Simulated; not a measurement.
CsCl-type TiCo was calculated with r²SCAN (PAW).

A relaxed, unreconstructed slab of the (110) face has 12 atoms, two equal faces of 12.324 Å² each and an energy of -45815.8123 eV. A bulk cell of 4 atoms with the same orientation and in-plane k mesh has -15272.8747 eV. Energies are extrapolated to zero smearing.

Run with plane-wave cutoff 500 eV, 18×14×1 k mesh (along the axes of the cell as run), Fermi–Dirac smearing 0.1 eV, scalar-relativistic PAW data made under PBE.

Worked out: γ = (E_slab − N E_bulk per atom)/2A = [-45815.8123 − 12 × (-15272.8747/4)]/(2 × 12.324) = 0.1141 eV/Å². With 16.022 J/m² per eV/Å² this is 1.83 J/m², or 1.41 eV per surface cell and face.
